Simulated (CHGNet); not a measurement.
# Rock-salt FeO

Method: the machine-learned potential CHGNet 0.3.0 (trained on PBE and PBE+U data).

Cell (relaxed at this level):

```
FeO
1.0
    0.00000     2.19688     2.19688
    2.19688     0.00000     2.19688
    2.19688     2.19688     0.00000
Fe O
1 1
Direct
  0.00000   0.00000   0.00000
  0.50000   0.50000   0.50000
```

| Property | Result |
|---|---|
| volume per atom | 10.60 Å³/atom |
| lattice constant a (pseudo-cubic) | 4.394 Å |

Measured, for comparison: equilibrium volume per atom 10.18 Å³/atom, lattice constant a 4.334 Å (temperature not stated, extrapolated to stoichiometric FeO, cubic cell; as tabulated in Kolorenč and Mitas (2008), arXiv:0712.3610). Computed (rounded) less measured: equilibrium volume per atom +4.1 %, lattice constant a +1.4 %.

A machine-learned potential is trained on density-functional data: it inherits that level's misses and adds fitting errors of its own.

Note: the model gives imaginary modes for this phase (in the spectrum interpolated from a supercell); the model's elastic tensor is not positive definite here.
